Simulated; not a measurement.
## TiGe2 (1 0 0) on silicon (0 0 1) (film strained to the substrate, started from cuts of the bulks and a machine-learned relaxation)

A periodic stack without vacuum, TiGe2 (1 0 0) on silicon (0 0 1) (film strained to the substrate, started from cuts of the bulks and a machine-learned relaxation): substrate slab Si60, film Ge32Ti16, surface cells [[-3, -1], [-1, -2]] and [[-2, -1], [0, -1]], film strained by -1.9 and -0.2 %, outermost planes Si/Si and GeTi/GeTi as cut, which need not be the usual terminations and can put a slab off its formula.

The start was prepared with a machine-learned potential, and the result is one local minimum, with the in-plane cell held and forces under 0.04 eV/Å; the film can end far from its bulk form.

All values below come from PBE (plane waves to 420 eV, PAW). Scalar-relativistic, without spin–orbit coupling; the runs are not spin-polarised; PBE gaps are too small against experiment. Its k-point mesh 3×3×1, Fermi–Dirac width 0.05 eV.

- interface area = 74.8 Å²
- period = 27.13 Å
- gaps between the outermost planes at the two interfaces = 0.99 and 0.86 Å
- Si–Ti contacts across the interfaces within 1.22 times the sum of covalent radii = 14, mean 2.67 Å
- Ge–Si contacts across the interfaces within 1.22 times the sum of covalent radii = 10, mean 2.59 Å
- hole barrier (PBE) = 0.17 eV
- electron barrier (PBE) = 0.44 eV

```
CELL_PARAMETERS angstrom
      8.64882    -0.00003     0.03027
     -0.00024     8.64826     0.10378
     -0.61839    -3.26789    27.09089
ATOMIC_POSITIONS crystal
  Si 0.82285 0.65056 0.06803
  Si 0.43468 0.86226 0.07725
  Si 0.62004 0.27383 0.08070
  Si 0.21874 0.44683 0.07471
  Si 0.03087 0.05368 0.08092
  Si 0.62724 0.78539 0.01742
  Si 0.23460 0.95980 0.02923
  Si 0.41859 0.33180 0.02511
  Si 0.98755 0.43161 0.02207
  Si 0.84984 0.19806 0.03813
  Si 0.93300 0.39686 0.17690
  Si 0.52849 0.59653 0.17728
  Si 0.73501 0.99047 0.17673
  Si 0.33658 0.19287 0.17981
  Si 0.13328 0.79061 0.17538
  Si 0.72930 0.48827 0.12731
  Si 0.32730 0.67067 0.12384
  Si 0.53153 0.07929 0.12842
  Si 0.13461 0.27287 0.12996
  Si 0.92506 0.86307 0.12455
  Si 0.83934 0.72744 0.27730
  Si 0.43919 0.92775 0.27887
  Si 0.64033 0.32707 0.27851
  Si 0.23997 0.52863 0.27826
  Si 0.03929 0.12763 0.27706
  Si 0.63358 0.81229 0.22775
  Si 0.23578 0.00676 0.22763
  Si 0.43857 0.41182 0.22854
  Si 0.03858 0.61125 0.22738
  Si 0.83639 0.21080 0.22675
  Si 0.94472 0.45906 0.37868
  Si 0.54758 0.66159 0.37983
  Si 0.74744 0.06175 0.37883
  Si 0.34194 0.26431 0.37890
  Si 0.14697 0.86354 0.37770
  Si 0.74369 0.54518 0.32847
  Si 0.34475 0.74372 0.32896
  Si 0.54133 0.14573 0.32935
  Si 0.14121 0.34429 0.32770
  Si 0.94225 0.94537 0.32751
  Si 0.85623 0.79001 0.47710
  Si 0.45093 0.00794 0.47880
  Si 0.64710 0.38404 0.48164
  Si 0.25158 0.59929 0.47789
  Si 0.04855 0.19332 0.48241
  Si 0.64958 0.88184 0.42974
  Si 0.24328 0.08235 0.42916
  Si 0.45009 0.47681 0.42996
  Si 0.05094 0.67788 0.42646
  Si 0.84850 0.27739 0.43056
  Si 0.96788 0.54511 0.57810
  Si 0.58146 0.77873 0.56764
  Si 0.71942 0.02434 0.58393
  Si 0.36395 0.38462 0.58804
  Si 0.15426 0.92778 0.58134
  Si 0.75809 0.60309 0.52593
  Si 0.34598 0.82645 0.52548
  Si 0.55197 0.21051 0.53799
  Si 0.16058 0.41704 0.52903
  Si 0.94543 0.00352 0.53181
  Ge 0.25734 0.77545 0.73303
  Ge 0.75411 0.28954 0.72948
  Ge 0.90996 0.78573 0.73428
  Ge 0.40432 0.26388 0.72590
  Ge 0.14295 0.00924 0.68819
  Ge 0.64602 0.51918 0.68106
  Ge 0.01169 0.51593 0.68678
  Ge 0.50765 0.00190 0.67933
  Ge 0.18490 0.21416 0.62787
  Ge 0.76147 0.75063 0.64332
  Ge 0.88770 0.30250 0.62444
  Ge 0.39340 0.74368 0.63659
  Ge 0.15582 0.54334 0.78042
  Ge 0.66367 0.05029 0.77592
  Ge 0.99855 0.05736 0.78098
  Ge 0.50271 0.53552 0.77588
  Ge 0.27881 0.84047 0.91958
  Ge 0.77045 0.34255 0.92593
  Ge 0.90881 0.85896 0.92540
  Ge 0.40908 0.33696 0.91755
  Ge 0.16859 0.07708 0.87295
  Ge 0.66354 0.57162 0.87776
  Ge 0.01514 0.59630 0.87875
  Ge 0.51621 0.07108 0.87139
  Ge 0.25759 0.31246 0.82478
  Ge 0.75288 0.81133 0.82935
  Ge 0.91134 0.32655 0.83084
  Ge 0.41771 0.80400 0.82532
  Ge 0.14913 0.68824 0.98554
  Ge 0.66376 0.11187 0.96814
  Ge 0.03197 0.11595 0.96342
  Ge 0.44249 0.58569 0.97789
  Ti 0.08147 0.27901 0.72895
  Ti 0.58230 0.77957 0.73300
  Ti 0.32701 0.50404 0.68357
  Ti 0.82767 0.02600 0.68464
  Ti 0.07357 0.74776 0.64379
  Ti 0.58190 0.24736 0.63874
  Ti 0.33416 0.04478 0.77969
  Ti 0.82747 0.54992 0.77947
  Ti 0.09262 0.35501 0.91922
  Ti 0.59180 0.83693 0.92299
  Ti 0.33926 0.57573 0.87485
  Ti 0.83964 0.08209 0.87314
  Ti 0.08404 0.81427 0.82495
  Ti 0.58544 0.31227 0.82670
  Ti 0.34499 0.10457 0.96191
  Ti 0.84665 0.61619 0.96747
```
